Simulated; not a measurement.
Take TiO$_{2}$ in the rutile structure (space group P4_2/mnm, No. 136; a = 4.5912 Å, c = 2.9391 Å) as the base.

It is then changed as follows: every Ti is replaced by Ce, then cell and atoms are relaxed.

Levels (PAW): PBEsol (420 eV, no SOC); r2SCAN (500 eV, no SOC); HSE06 (420 eV, without spin-orbit coupling).

One geometry, relaxed with PBEsol, under each level:

| level | band gap | lowest conduction level above the VBM at special points | pressure |
|---|---|---|---|
| PBEsol | 2.12 eV | M 2.12 eV; X 2.22 eV; Γ 2.22 eV; R 2.23 eV | 0.00 GPa |
| r2SCAN | 2.45 eV | M 2.45 eV; X 2.53 eV; Γ 2.53 eV; R 2.56 eV | 2.95 GPa |
| HSE06 | [?] | [?] | – |

Q: Give the withheld HSE06 results.

A: 
- HSE06, band gap: 3.92 eV
- HSE06, lowest conduction level above the VBM at special points: M 3.96 eV; X 4.11 eV; Γ 4.08 eV; R 3.92 eV (the conduction band minimum, which PBEsol and r2SCAN put at M)

Single points use the geometry relaxed with PBEsol. Their cutoffs differ, which shifts pressures a little. HSE06 gaps are upper bounds (no full band path). No phonon test of stability was made. For CeO2 in this form, whether it has been made was not checked. Seeded moments were not kept for Ti → Ce. The final runs are not spin-polarised.
